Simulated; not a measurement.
# Pressure series in Ni2Si

Consider Ni₂Si (space group P6_3/mmc, No. 194; non-magnetic).

```cif
data_Ni4Si2
_chemical_formula_sum 'Si2 Ni4'
_space_group_name_H-M_alt 'P63/mmc'
_space_group_IT_number 194
_space_group_name_Hall '-P 6c 2c'
_cell_length_a 3.86859
_cell_length_b 3.86859
_cell_length_c 4.91668
_cell_angle_alpha 90.000
_cell_angle_beta 90.000
_cell_angle_gamma 120.000
loop_
_atom_site_label
_atom_site_type_symbol
_atom_site_symmetry_multiplicity
_atom_site_Wyckoff_symbol
_atom_site_fract_x
_atom_site_fract_y
_atom_site_fract_z
_atom_site_occupancy
Si1 Si 2 d 0.66667 0.33333 0.25000 1
Ni1 Ni 2 c 0.33333 0.66667 0.25000 1
Ni2 Ni 2 a 0.00000 0.00000 0.00000 1
```

Cell and atoms are relaxed at each pressure.

Level of theory: plane-wave PAW DFT at the PBEsol level (unnamed code 420 eV), without spin-orbit coupling.

Notes on the quantities. enthalpy: H = E + PV relative to the base's energy.

```json
[
 {"case": "base", "lattice parameter a": "3.869 Å", "enthalpy": "–", "c/a ratio": "1.271"},
 {"case": "pressure −2 GPa", "lattice parameter a": "3.879 Å", "enthalpy": "-0.13 eV/atom", "c/a ratio": "1.272"},
 {"case": "pressure −1 GPa", "lattice parameter a": "3.874 Å", "enthalpy": "-0.07 eV/atom", "c/a ratio": "1.272"},
 {"case": "pressure 0.3 GPa", "lattice parameter a": "3.867 Å", "enthalpy": "+0.02 eV/atom", "c/a ratio": "1.271"},
 {"case": "pressure 0.7 GPa", "lattice parameter a": "3.865 Å", "enthalpy": "+0.05 eV/atom", "c/a ratio": "1.270"},
 {"case": "pressure 1.5 GPa", "lattice parameter a": "3.861 Å", "enthalpy": "+0.10 eV/atom", "c/a ratio": "1.270"},
 {"case": "pressure 3 GPa", "lattice parameter a": "3.854 Å", "enthalpy": "+0.20 eV/atom", "c/a ratio": "1.269"},
 {"case": "pressure 5 GPa", "lattice parameter a": "?", "enthalpy": "+0.33 eV/atom", "c/a ratio": "?"},
 {"case": "pressure 7.5 GPa", "lattice parameter a": "3.833 Å", "enthalpy": "+0.49 eV/atom", "c/a ratio": "1.266"},
 {"case": "pressure 10 GPa", "lattice parameter a": "3.823 Å", "enthalpy": "+0.65 eV/atom", "c/a ratio": "1.265"}
]
```

**Question.** Fill in the withheld entries from the trend.

**Answer.** 
- pressure 5 GPa, lattice parameter a: 3.845 Å
- pressure 5 GPa, c/a ratio: 1.268

Load acts through the strain it causes; cell and atoms are relaxed under it. No phonon test of stability was made. No other phases were tried under pressure. Starting moments died away, wholly or in part, for the base; another magnetic solution may exist. All final runs are without spin polarisation.
